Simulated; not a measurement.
## Cu on the 1x1 (10-10) surface of wurtzite AlN (cut with top plane Al + N), one in a 1x1 cell, started at the site 'top Al'

Host crystal: wurtzite AlN, with a band gap (PBE, scalar-relativistic without spin-orbit coupling).

The numbers are results of PBE (plane waves to 420 eV, PAW), not measurements.

Slab: 17 atoms, 8.9 Å thick at the start under the adsorbate (thin: gaps and levels are the slab's own); k 6x4x1, smearing 0.01 eV, dipole-corrected; 8 atoms held, the rest relaxed; held to the start's symmetry, so lower structures may exist; spin-polarised, no spin-orbit, no U, no dispersion correction. The starting moment vanished. With an odd number of electrons in the cell (83) and no moment, the covered slab is a metal, although the host has a gap; the k-mesh is coarse for its partly filled bands. At the end it is bonded to Al + N. In PBE it is, or lies within 0.03 eV of, the lowest of the starts that converged.

```json
{
 "adsorption energy against an atom of fcc Cu": "1.50 eV",
 "change_of_the_step_from_the_bottom_to_the_top_vacuum_level_against_the_clean_slab": "0.67 eV",
 "energy_released_by_relaxation": "0.59 eV",
 "height of the binding atom over the mean of the host atoms within 0.3 Å of the top one": "1.945 Å",
 "magnetic_moment_of_the_cell": "0.00 μB",
 "nearest_host_atoms_of_the_binding_atom": "N at 1.99 Å, Al at 2.40 Å, Al at 3.33 Å",
 "largest_move_of_a_host_atom": "0.19 Å",
 "note": "in the relaxation the adsorbate left its starting site by 1.3 Å",
 "cost": "roughly 5 core-minutes"
}
```

A negative adsorption energy means that the adsorbate is more stable on the surface than in its reference.
